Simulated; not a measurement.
Consider the following.

End structure of the (10-12) surface of WC-type MoN in its 1x1 cell (cut with top plane N, bottom plane Mo), outermost plane spacing 0.82 Å in the ideal cut (one of several cuts of this face):

```xyz
18
Lattice="2.8716 0.0000 0.0000 0.0000 5.7327 0.0000 0.0000 0.0000 27.0000" Properties=species:S:1:pos:R:3 pbc="T T T"
Mo     1.4358     3.6000     8.3764
N      0.0000     5.1441     9.0470
Mo     0.0000     1.4471     9.3818
N      1.4358     2.7705    10.1913
Mo     1.4358     5.0535    10.6261
N      0.0000     0.7191    11.5008
Mo     0.0000     2.8495    11.8616
N      1.4358     4.2914    12.6846
Mo     1.4358     0.7002    13.1109
N      0.0000     2.1333    13.9174
Mo     0.0000     4.2769    14.3465
N      1.4358     5.6858    15.1792
Mo     1.4358     2.0728    15.5410
N      0.0000     3.4892    16.3293
Mo     0.0000     5.7074    16.8789
N      1.4358     1.3715    17.4854
Mo     1.4358     3.4798    17.9301
N      0.0000     4.6462    18.6117
```

Set-up: 18 atoms, Mo9N9, 10.7 Å thick at the start; mesh 13x7x1; 0.1 eV smearing; dipole correction on; all atoms relaxed; start symmetry kept, larger cells not searched; no spin, no spin-orbit, no U.

Question: What is the computed work function of the top face (PBE)?

Answer: 4.85 eV
